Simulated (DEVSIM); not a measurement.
Structure: TiN/AlN/n-Ge capacitor, at 300 K.

```csv
layer (left to right),material,thickness (nm),Nd (cm⁻³)
1,AlN,6.70,-
2,Ge,4100,2.1e16
```

Metal gate on the left, work function 4.7 eV. Fixed charge at the semiconductor interface -8.4e10 cm⁻² (in units of +e); interface traps 2e12 cm⁻² eV⁻¹, uniform in energy, neutral level at 0.5 of the gap above the valence band.

This is a model device: material constants are rounded textbook-type values typed into the input, and sizes, dopings and lifetimes were drawn at random. Values at 300 K.

```
parameter      AlN       Ge
-------------  ---  -------
gap (eV)       6.1    0.664
affinity (eV)  1.9        4
permittivity   8.5       16
Nc (cm⁻³)        -  1.04e19
Nv (cm⁻³)        -     6e18
```

Simulated with DEVSIM: 1D Poisson equation in equilibrium, Boltzmann statistics, complete ionisation; no quantum confinement or tunnelling. Metal contacts follow the ideal Schottky-Mott rule: no Fermi-level pinning, no interface dipoles.

**Question.** Tabulate band edges, carrier densities and field at 0.3 V on the gate.

**Answer.** Energies count from the Fermi level of the right contact; mesh points crowd at the junctions.

```csv
x (μm),Ec (eV),Ev (eV),n (cm⁻³),p (cm⁻³),field (V/cm)
0.000,2.500,-3.600,< 1e2,< 1e2,-51000
0.001183,2.494,-3.606,< 1e2,< 1e2,-51000
0.003249,2.483,-3.617,< 1e2,< 1e2,-51000
0.005321,2.473,-3.627,< 1e2,< 1e2,-51000
0.006914,0.365,-0.299,7.7e12,5.7e13,-29000
0.008640,0.360,-0.304,9.3e12,4.7e13,-29000
0.01230,0.350,-0.314,1.4e13,3.1e13,-28000
0.02486,0.317,-0.347,5.0e13,8.7e12,-25000
0.04911,0.263,-0.401,4.0e14,1.1e12,-19000
0.1005,0.194,-0.470,5.8e15,7.6e10,-8300
0.2197,0.162,-0.502,2.0e16,2.2e10,-340
0.6178,0.160,-0.504,2.1e16,2.1e10,≈ 0
1.340,0.160,-0.504,2.1e16,2.1e10,≈ 0
2.646,0.160,-0.504,2.1e16,2.1e10,≈ 0
3.614,0.160,-0.504,2.1e16,2.1e10,≈ 0
3.881,0.160,-0.504,2.1e16,2.1e10,≈ 0
4.004,0.160,-0.504,2.1e16,2.1e10,≈ 0
4.062,0.160,-0.504,2.1e16,2.1e10,≈ 0
4.092,0.160,-0.504,2.1e16,2.1e10,≈ 0
4.101,0.160,-0.504,2.1e16,2.1e10,≈ 0
4.105,0.160,-0.504,2.1e16,2.1e10,≈ 0
4.107,0.160,-0.504,2.1e16,2.1e10,≈ 0
```
